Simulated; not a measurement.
Consider the following.

```
PbS
1.0
    0.00000     3.23311     3.23311
    3.23311     0.00000     3.23311
    3.23311     3.23311     0.00000
S Pb
1 1
Direct
  0.75000   0.75000   0.75000
  0.00000   0.00000   0.00000
```

A single point on hypothetical zinc blende PbS with a change (pressure 1.5 GPa), its geometry relaxed under that load with scalar-relativistic PBEsol (no spin-orbit coupling). The pressure asked for is that of this fixed cell once spin-orbit coupling is on.

Method: PBEsol (PAW; 420 eV plane waves; noncollinear with spin-orbit coupling). Γ-centred 9×9×9 mesh, Fermi–Dirac width 0.05 eV.

### Question
Predict the pressure and electron mass.

### Answer
* **Pressure**: 1.35 GPa
* **Electron mass**: 2.0 mₑ along k, 0.37 mₑ across (at X)

Single points use the geometry relaxed with PBEsol. The levels and masses belong to the bands next to the band gap. Load acts through the strain it causes; cell and atoms are relaxed under it. Masses are band curvatures over ±0.01 Å⁻¹ around the edge. Along k means along the line from Γ to the band edge. Stability against distortions was not tested. The cell was made from PbS in the zinc blende structure (space group F-43m, No. 216; a hypothetical phase, not in the database extracts checked) by this change: pressure 1.5 GPa.
